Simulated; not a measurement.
A periodic model of amorphous IGZO (In9Ga9Zn9O35): The frame is taken from the quench, at a set temperature of 300 K (mean kinetic temperature of the stretch 333 K), run with the CHGNet potential and a short-range wall. O atoms were pushed apart under 1.9 Å during the dynamics, to hinder bonds among them. The volume is set by the preparation, not predicted. It is a model cell: composition and starting density were chosen by hand, and all elements were melted together. Formal charges leave 2 electrons over. The stretch lasted under a few ps.

```yaml
crystal:
  lattice:
    - [9.21267, 0.00000, 0.00000]
    - [0.00000, 9.21267, 0.00000]
    - [0.00000, 0.00000, 9.21267]
  atoms:
    - { symbol: In, position: [0.10707, 0.03480, 0.47899] }
    - { symbol: In, position: [0.72132, 0.14737, 0.44099] }
    - { symbol: In, position: [0.91911, 0.62494, 0.12818] }
    - { symbol: In, position: [0.12168, 0.34338, 0.63379] }
    - { symbol: In, position: [0.02260, 0.70109, 0.47151] }
    - { symbol: In, position: [0.31100, 0.97981, 0.78597] }
    - { symbol: In, position: [0.88015, 0.29946, 0.98760] }
    - { symbol: In, position: [0.55107, 0.37788, 0.14960] }
    - { symbol: In, position: [0.61427, 0.72628, 0.91039] }
    - { symbol: Ga, position: [0.27241, 0.53257, 0.97722] }
    - { symbol: Ga, position: [0.27001, 0.51086, 0.31387] }
    - { symbol: Ga, position: [0.62239, 0.53071, 0.46566] }
    - { symbol: Ga, position: [0.94310, 0.02027, 0.74691] }
    - { symbol: Ga, position: [0.66469, 0.82444, 0.29339] }
    - { symbol: Ga, position: [0.71184, 0.81429, 0.61267] }
    - { symbol: Ga, position: [0.36764, 0.83452, 0.40846] }
    - { symbol: Ga, position: [0.19673, 0.84013, 0.11192] }
    - { symbol: Ga, position: [0.64864, 0.11485, 0.81691] }
    - { symbol: Zn, position: [0.48016, 0.05525, 0.14596] }
    - { symbol: Zn, position: [0.40959, 0.20132, 0.50159] }
    - { symbol: Zn, position: [0.03086, 0.67436, 0.82697] }
    - { symbol: Zn, position: [0.93585, 0.34119, 0.30799] }
    - { symbol: Zn, position: [0.49760, 0.37511, 0.80905] }
    - { symbol: Zn, position: [0.79991, 0.47001, 0.67805] }
    - { symbol: Zn, position: [0.35786, 0.63320, 0.67550] }
    - { symbol: Zn, position: [0.20656, 0.20487, 0.08615] }
    - { symbol: Zn, position: [0.92082, 0.00026, 0.13314] }
    - { symbol: O, position: [0.29333, 0.44420, 0.77145] }
    - { symbol: O, position: [0.13336, 0.11781, 0.74083] }
    - { symbol: O, position: [0.79729, 0.98309, 0.30281] }
    - { symbol: O, position: [0.00786, 0.19460, 0.15449] }
    - { symbol: O, position: [0.00169, 0.54110, 0.64054] }
    - { symbol: O, position: [0.02011, 0.87490, 0.62794] }
    - { symbol: O, position: [0.56113, 0.84011, 0.48592] }
    - { symbol: O, position: [0.57875, 0.18851, 0.00078] }
    - { symbol: O, position: [0.49060, 0.53201, 0.32190] }
    - { symbol: O, position: [0.47076, 0.87440, 0.24126] }
    - { symbol: O, position: [0.51673, 0.19894, 0.31816] }
    - { symbol: O, position: [0.04322, 0.53306, 0.30728] }
    - { symbol: O, position: [0.32193, 0.99417, 0.53718] }
    - { symbol: O, position: [0.02099, 0.82656, 0.03042] }
    - { symbol: O, position: [0.26552, 0.65886, 0.14890] }
    - { symbol: O, position: [0.78641, 0.68571, 0.43519] }
    - { symbol: O, position: [0.85278, 0.07176, 0.92077] }
    - { symbol: O, position: [0.48273, 0.18478, 0.70533] }
    - { symbol: O, position: [0.76548, 0.01369, 0.64507] }
    - { symbol: O, position: [0.56175, 0.56704, 0.65884] }
    - { symbol: O, position: [0.74395, 0.37531, 0.48043] }
    - { symbol: O, position: [0.79189, 0.71063, 0.77471] }
    - { symbol: O, position: [0.49819, 0.53677, 0.95788] }
    - { symbol: O, position: [0.13899, 0.86225, 0.32338] }
    - { symbol: O, position: [0.53320, 0.91633, 0.82224] }
    - { symbol: O, position: [0.23677, 0.72677, 0.83155] }
    - { symbol: O, position: [0.97137, 0.21008, 0.46902] }
    - { symbol: O, position: [0.73342, 0.33240, 0.81665] }
    - { symbol: O, position: [0.77935, 0.41634, 0.16398] }
    - { symbol: O, position: [0.25660, 0.33951, 0.43378] }
    - { symbol: O, position: [0.30965, 0.37954, 0.11174] }
    - { symbol: O, position: [0.27569, 0.65845, 0.47540] }
    - { symbol: O, position: [0.03933, 0.51623, 0.97978] }
    - { symbol: O, position: [0.28363, 0.01462, 0.04334] }
    - { symbol: O, position: [0.73163, 0.74697, 0.11761] }
```

All values below come from PBE, scalar-relativistic without spin-orbit coupling (plane waves to 420 eV, PAW). Sampling: the zone centre alone; Fermi-Dirac width 0.02 eV; no spin polarisation.

Question: What static pressure (without the ions' kinetic part) does the frame have on this sampling and cutoff?

Answer: 0.92 GPa

Question: Give the forces on the atoms.

Answer: 
```json
[
 {"atom": "In1", "Fx": "0.02", "Fy": "-0.14", "Fz": "-0.96"},
 {"atom": "In2", "Fx": "0.10", "Fy": "0.33", "Fz": "0.12"},
 {"atom": "In3", "Fx": "-0.19", "Fy": "0.26", "Fz": "1.08"},
 {"atom": "In4", "Fx": "1.05", "Fy": "0.56", "Fz": "-0.28"},
 {"atom": "In5", "Fx": "0.49", "Fy": "-0.84", "Fz": "-0.30"},
 {"atom": "In6", "Fx": "0.95", "Fy": "-0.61", "Fz": "0.24"},
 {"atom": "In7", "Fx": "-0.04", "Fy": "0.73", "Fz": "-0.12"},
 {"atom": "In8", "Fx": "-0.31", "Fy": "0.45", "Fz": "0.01"},
 {"atom": "In9", "Fx": "-0.41", "Fy": "-0.59", "Fz": "1.41"},
 {"atom": "Ga10", "Fx": "0.07", "Fy": "0.86", "Fz": "-0.62"},
 {"atom": "Ga11", "Fx": "0.31", "Fy": "0.26", "Fz": "-0.11"},
 {"atom": "Ga12", "Fx": "-0.36", "Fy": "0.73", "Fz": "-0.04"},
 {"atom": "Ga13", "Fx": "0.99", "Fy": "-0.18", "Fz": "0.93"},
 {"atom": "Ga14", "Fx": "0.24", "Fy": "-0.35", "Fz": "0.49"},
 {"atom": "Ga15", "Fx": "0.09", "Fy": "-0.98", "Fz": "0.23"},
 {"atom": "Ga16", "Fx": "-0.67", "Fy": "-0.23", "Fz": "0.61"},
 {"atom": "Ga17", "Fx": "1.07", "Fy": "0.12", "Fz": "1.02"},
 {"atom": "Ga18", "Fx": "-0.68", "Fy": "-0.43", "Fz": "0.42"},
 {"atom": "Zn19", "Fx": "0.38", "Fy": "0.81", "Fz": "-0.57"},
 {"atom": "Zn20", "Fx": "-0.13", "Fy": "0.22", "Fz": "-0.01"},
 {"atom": "Zn21", "Fx": "-0.47", "Fy": "0.27", "Fz": "-0.74"},
 {"atom": "Zn22", "Fx": "0.18", "Fy": "0.78", "Fz": "0.31"},
 {"atom": "Zn23", "Fx": "0.21", "Fy": "0.29", "Fz": "-0.53"},
 {"atom": "Zn24", "Fx": "0.27", "Fy": "0.36", "Fz": "0.08"},
 {"atom": "Zn25", "Fx": "-0.50", "Fy": "-0.47", "Fz": "-0.03"},
 {"atom": "Zn26", "Fx": "-0.12", "Fy": "0.01", "Fz": "0.31"},
 {"atom": "Zn27", "Fx": "-0.26", "Fy": "-0.79", "Fz": "-0.66"},
 {"atom": "O28", "Fx": "-0.90", "Fy": "-0.55", "Fz": "0.55"},
 {"atom": "O29", "Fx": "-1.27", "Fy": "0.95", "Fz": "-0.06"},
 {"atom": "O30", "Fx": "-0.25", "Fy": "-0.05", "Fz": "0.00"},
 {"atom": "O31", "Fx": "0.23", "Fy": "0.26", "Fz": "-0.33"},
 {"atom": "O32", "Fx": "-0.21", "Fy": "-0.43", "Fz": "0.49"},
 {"atom": "O33", "Fx": "0.02", "Fy": "-0.34", "Fz": "-0.24"},
 {"atom": "O34", "Fx": "0.65", "Fy": "-0.08", "Fz": "0.29"},
 {"atom": "O35", "Fx": "-0.52", "Fy": "-0.40", "Fz": "1.14"},
 {"atom": "O36", "Fx": "-0.18", "Fy": "-0.32", "Fz": "-0.97"},
 {"atom": "O37", "Fx": "-0.12", "Fy": "-0.20", "Fz": "-1.11"},
 {"atom": "O38", "Fx": "0.95", "Fy": "-0.47", "Fz": "-0.21"},
 {"atom": "O39", "Fx": "0.09", "Fy": "-0.19", "Fz": "-0.03"},
 {"atom": "O40", "Fx": "-0.19", "Fy": "0.04", "Fz": "-0.17"},
 {"atom": "O41", "Fx": "-1.66", "Fy": "0.24", "Fz": "-0.09"},
 {"atom": "O42", "Fx": "0.31", "Fy": "-0.86", "Fz": "-0.50"},
 {"atom": "O43", "Fx": "-0.61", "Fy": "0.56", "Fz": "0.29"},
 {"atom": "O44", "Fx": "-0.31", "Fy": "-0.17", "Fz": "-0.51"},
 {"atom": "O45", "Fx": "0.03", "Fy": "0.11", "Fz": "-0.11"},
 {"atom": "O46", "Fx": "-0.82", "Fy": "1.12", "Fz": "-0.32"},
 {"atom": "O47", "Fx": "0.27", "Fy": "-0.08", "Fz": "-0.60"},
 {"atom": "O48", "Fx": "0.27", "Fy": "-0.46", "Fz": "0.29"},
 {"atom": "O49", "Fx": "0.70", "Fy": "0.27", "Fz": "-0.49"},
 {"atom": "O50", "Fx": "-0.06", "Fy": "-0.22", "Fz": "0.60"},
 {"atom": "O51", "Fx": "0.13", "Fy": "0.95", "Fz": "-0.08"},
 {"atom": "O52", "Fx": "0.28", "Fy": "0.32", "Fz": "0.09"},
 {"atom": "O53", "Fx": "0.96", "Fy": "1.01", "Fz": "-0.01"},
 {"atom": "O54", "Fx": "-0.12", "Fy": "-0.31", "Fz": "0.93"},
 {"atom": "O55", "Fx": "0.32", "Fy": "-0.37", "Fz": "-0.30"},
 {"atom": "O56", "Fx": "0.72", "Fy": "-0.05", "Fz": "-0.42"},
 {"atom": "O57", "Fx": "-0.45", "Fy": "-0.41", "Fz": "1.01"},
 {"atom": "O58", "Fx": "-0.10", "Fy": "-0.46", "Fz": "0.61"},
 {"atom": "O59", "Fx": "-0.12", "Fy": "0.62", "Fz": "0.27"},
 {"atom": "O60", "Fx": "0.24", "Fy": "-1.52", "Fz": "-1.31"},
 {"atom": "O61", "Fx": "-0.04", "Fy": "-0.04", "Fz": "-0.53"},
 {"atom": "O62", "Fx": "-0.53", "Fy": "0.05", "Fz": "-0.48"}
]
```
(forces in eV/Å)
